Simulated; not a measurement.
A structure of (Al,Ga)N alloy cell Al7GaN8 (zinc blende start) off equilibrium:

```
CELL_PARAMETERS angstrom
      0.00000     4.41822     4.41822
      4.41822     0.00000     4.41822
      4.41822     4.41822     0.00000
ATOMIC_POSITIONS crystal
  Al 0.00031 0.99969 0.00031
  Al 0.00031 0.99969 0.49969
  Al 0.00000 0.50000 0.00000
  Al 0.00031 0.50031 0.49969
  Al 0.49969 0.99969 0.00031
  Ga 0.50000 0.00000 0.50000
  Al 0.49969 0.50031 0.00031
  Al 0.49969 0.50031 0.49969
  N  0.12495 0.12515 0.12495
  N  0.11722 0.12759 0.62759
  N  0.12495 0.62495 0.12495
  N  0.12495 0.62495 0.62515
  N  0.62759 0.12759 0.11722
  N  0.62759 0.12759 0.62759
  N  0.62515 0.62495 0.12495
  N  0.62759 0.61722 0.62759
```

Method: PBE (plane waves to 420 eV, PAW). Scalar-relativistic, without spin–orbit coupling. Its k-point mesh 4×4×4, Fermi–Dirac width 0.01 eV.

Task: What forces act on the atoms (eV/Å, in the order given), and what is the pressure?

Result: 
| atom | Fx | Fy | Fz |
|---|---|---|---|
| Al1 | 0.000 | -0.038 | 0.000 |
| Al2 | 0.038 | 0.000 | 0.000 |
| Al3 | 0.000 | 0.000 | 0.000 |
| Al4 | 0.000 | 0.000 | -0.038 |
| Al5 | 0.000 | 0.000 | 0.038 |
| Ga6 | 0.000 | 0.000 | 0.000 |
| Al7 | -0.038 | 0.000 | 0.000 |
| Al8 | 0.000 | 0.038 | 0.000 |
| N9 | -0.027 | 0.027 | -0.027 |
| N10 | 0.072 | -0.072 | -0.072 |
| N11 | 0.027 | 0.027 | 0.027 |
| N12 | -0.027 | -0.027 | 0.027 |
| N13 | -0.072 | -0.072 | 0.072 |
| N14 | 0.072 | 0.072 | 0.072 |
| N15 | 0.027 | -0.027 | -0.027 |
| N16 | -0.072 | 0.072 | -0.072 |

Pressure: 0.38 GPa.
